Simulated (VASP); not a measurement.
**CaO: energy against the displacement of an atom**

CaO (rock salt, Fm-3m, 13.618 Å³/atom and stress up to 0.09 GPa in the relaxed cell, cube axes along x, y and z) under a displacement u of the O atom at (2.388, 2.388, 2.388) Å, one of 2 in the cell, and of all its periodic images, along (1, 1, 1). PBEsol in VASP (plane waves, PAW), 600 eV, 12×12×12 Γ-centred mesh, Gaussian smearing 0.05 eV; the cell and the other atoms are held.

Here q stands for square of the displacement and y for E less E0.

| square of the displacement (Å²) | E less E0 (meV/cell) |
|---|---|
| 0.0000 | 0.0 |
| 0.0004 | 0.6 |
| 0.0016 | 2.6 |
| 0.0049 | 7.8 |
| 0.0324 | ? |

Question: Using a straight line, estimate the missing y at q = 0.0324 from the other rows, showing the fit.

Answer: Means: q 0.0017250, y 2.75. About the means, the sum of products is 0.023645 and the sum of squares of q is 1.4827e-5; the slope is their ratio. Least squares gives y = 0.00 + 1595·q. Residuals (row less fit): 0.00, -0.04, 0.05, -0.02; standard error 0.04 (degrees of freedom: 2). By inversion symmetry the energy is the same for u and −u. Twice the slope is the force constant of this zone-centre displacement, 3.19 ± 0.02 eV/Å². At the withheld row, y = 0.00 + 1595 × 0.0324 = 51.68 meV/cell. The calculation gives 52.4 meV/cell, 0.72 meV/cell above the prediction (1.4 % of the range of y in the table). The row lies outside the fitted rows, so this is an extrapolation. The scatter of the fitted rows lies at the last printed digit.

A polynomial of degree 2 through the 6 other runs of the series gives 52.4 there, so most of the miss is curvature that the fit leaves out. Rows are the converged runs of the series near zero and its far end, less any whose ions stayed unrelaxed beside relaxed ones; series whose fitted rows scatter by over a few per cent of the range, as at a crossing or softening among them, aren't shown in this form. Most that stay on the fit to the last digits aren't either.
